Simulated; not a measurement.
Consider MgSe in the rock salt structure (space group Fm-3m, No. 225).

```yaml
crystal:
  lattice:
    - [0.00000, 2.75402, 2.75402]
    - [2.75402, 0.00000, 2.75402]
    - [2.75402, 2.75402, 0.00000]
  atoms:
    - { symbol: Mg, position: [0.00000, 0.00000, 0.00000] }
    - { symbol: Se, position: [0.50000, 0.50000, 0.50000] }
```

Cartesian axes are those of the cell as printed.

Level of theory: plane-wave PAW DFT at the PBE level (unnamed code 420 eV), scalar-relativistic without spin-orbit coupling.

Strains are applied to the cell and any free atomic positions relax; under biaxial strain the out-of-plane vector relaxes too.

One change was made to it. Results:

| quantity | base | after |
|---|---|---|
| energy relative to the base (free energy F) | 0 meV/atom | +4.0 meV/atom |
| pressure (mean of the normal stresses, compression positive) | 0.01 GPa | 1.41 GPa |
| smallest direct gap | 2.40 eV | 2.46 eV |

Problem. Name the change that was made.
A) biaxial strain +1.00 %, plane normal [001], relaxed out of plane
B) biaxial strain +2.50 %, plane normal [001], relaxed out of plane
C) biaxial strain −3.00 %, plane normal [001], relaxed out of plane
D) biaxial strain −1.50 %, plane normal [001], relaxed out of plane
E) biaxial strain +3.00 %, plane normal [001], relaxed out of plane

Solution. D, biaxial strain −1.50 %, plane normal [001], relaxed out of plane. For comparison, the energy relative to the base in the other runs: biaxial strain +1.00 %, plane normal [001], relaxed out of plane gives +1.6 meV/atom; biaxial strain −3.00 %, plane normal [001], relaxed out of plane gives +17 meV/atom; biaxial strain +3.00 %, plane normal [001], relaxed out of plane gives +13 meV/atom; biaxial strain +2.50 %, plane normal [001], relaxed out of plane gives +9.4 meV/atom.

No phonon test of stability was made.
